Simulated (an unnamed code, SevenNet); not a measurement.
**Ladder of methods for the bulk modulus B0 of fcc Yb**

Reference value: 16.3 GPa (measured, temperature not stated, no zero-point or thermal correction; as tabulated in doi:10.1007/BF02743909 (ytterbium under pressure), abstract).

```csv
level (code),value (GPa),cell (Å³/atom),difference (%)
SevenNet-0,13.4,40.68,-17.8
LDA (unnamed code),24.0,29.66,+47
PBE (unnamed code),19.1,35.65,+17.2
PBEsol (unnamed code),20.7,32.56,+27
PBEsol+SOC (unnamed code),23.3,31.17,+43
revPBE (unnamed code),17.1,37.86,+4.9
PBEsol-D3(BJ) (unnamed code),23.9,29.49,+47
rVV10 (unnamed code),22.1,33.48,+36
r²SCAN+SOC (unnamed code),20.0,34.11,+23
r²SCAN-D4 (unnamed code),20.7,34.73,+27
r²SCAN+rVV10 (unnamed code),21.2,34.05,+30
HSE06 (unnamed code),13.0,43.42,-20
```

The reference's temperature isn't stated, so close values are not ranked against it. Off by more than 20 %, or 28 % on the side where a correction would as a rule narrow the miss (bounds picked here): LDA (+47 %), PBEsol-D3(BJ) (+47 %), PBEsol+SOC (+43 %), rVV10 (+36 %), r²SCAN+rVV10 (+30 %), HSE06 (-20 %).

The measured value isn't corrected to a static lattice, so vibrations enter the comparison. A static lattice is as a rule stiffer than a warm one, by over a tenth in soft solids.  Each level is taken at its own relaxed cell. Cutoffs and k meshes differ between the levels. The unnamed code's density-functional and Hartree–Fock values are scalar-relativistic unless marked +SOC, with PAW data made under PBE.

Machine-learned potentials (SevenNet-0) are trained on DFT data: a solid inside that data is no test of them.

Differences are worked out from the printed values.

The unnamed code is a first-principles code.
